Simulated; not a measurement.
Pressure series in KNbO3

Consider KNbO3 in the cubic perovskite structure (space group Pm-3m, No. 221; a = 3.996 Å).

Cell and atoms are relaxed at each pressure.

The values are results of r2SCAN, PAW, 500 eV (scalar-relativistic without spin-orbit coupling), not measurements.

```
variant           lattice parameter a  band gap  smallest direct gap
----------------  -------------------  --------  -------------------
base                          3.996 Å   1.95 eV              2.63 eV
pressure −2 GPa               4.010 Å   1.92 eV              2.61 eV
pressure −1 GPa               4.003 Å   1.94 eV              2.62 eV
pressure 3 GPa                3.977 Å   1.98 eV              2.66 eV
pressure 7 GPa                3.952 Å   2.03 eV              2.70 eV
pressure 15 GPa               3.909 Å   2.10 eV              2.76 eV
pressure 30 GPa               3.842 Å   2.22 eV              2.83 eV
pressure 50 GPa               3.771 Å   2.34 eV              2.87 eV
pressure 75 GPa               3.700 Å   2.45 eV              2.85 eV
pressure 100 GPa              3.642 Å   2.53 eV              2.79 eV
```

Load acts through the strain it causes; cell and atoms are relaxed under it. Stability against distortions was not tested. Competing high-pressure phases were not computed. Many cubic perovskites are stable only at high temperature; tilts and polar distortions were not tested. This is not the structure that KNbO3 has at room temperature and ambient pressure.
